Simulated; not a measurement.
Consider interstitial O in zinc-blende InP, neutral cell. The step: a concerted move, in which O travels most; the atom moves 1.22 Å along (0.14, 0.00, -0.14) of the unit cell; the moving atom starts with neighbours In at 2.07; P at 1.59 Å and ends with In at 2.07; P at 1.59 Å. DFT values are from the program (plane-wave PAW, 420 eV unless said) in a cell of 64 host sites, spin-restricted, static, with no finite-size correction. The charge state is imposed; whether it is stable for some Fermi level was not computed. Sites that were not tried may lie lower. For the PBE band: the program found a first-order saddle point.

| Level | Forward barrier (eV) | Cost of the band or of the saddle's single point |
|---|---|---|
| CHGNet universal potential (has no charge state), its own band | 0.11 | - |
| PBE, one k-point at (0.250, 0.250, 0.250), band relaxed | 1.06 | very roughly 60 core-minutes |
| PBE, a 2×2×2 k-point mesh shifted by half a step, same geometries | 0.96 | around 5 core-minutes (rough) |
| r2SCAN at 500 eV, one k-point at (0.250, 0.250, 0.250), same geometries | 1.07 | very roughly 120 core-seconds |

The program is an electronic-structure code.
